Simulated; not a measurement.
Given:

```xyz
2
Lattice="4.4776 0.0000 0.0000 0.0000 4.4776 0.0000 2.2388 -2.2388 3.3211" Properties=species:S:1:pos:R:3 pbc="T T T"
Na     0.0000     0.0000     0.0000
I      4.4776     0.0000     3.3211
```

No spin polarisation.

Level of theory: PBE, PAW, 420 eV (without spin-orbit coupling). k-mesh 9×9×9 (Γ-centred); smearing 0.05 eV (Fermi–Dirac).

Task: Estimate the band gap.

Result: 3.67 eV.

Task: What gap character does the calculation give?

Result: Direct at Γ.

Task: Predict the pressure (mean of the normal stresses, compression positive).

Result: 0.84 GPa.

Task: Predict the valence-band top at Γ (three highest levels, from the VBM).

Result: 0.00, -0.05, -0.05 eV.

With I present, leaving out spin-orbit coupling can change the band edges. The cells carry an imposed strain or load. Whether these cells are dynamically stable was not tested. The cell was made from NaI in the rock salt structure (space group Fm-3m, No. 225) by this change: biaxial strain −3.00 %, plane normal [001], relaxed out of plane.
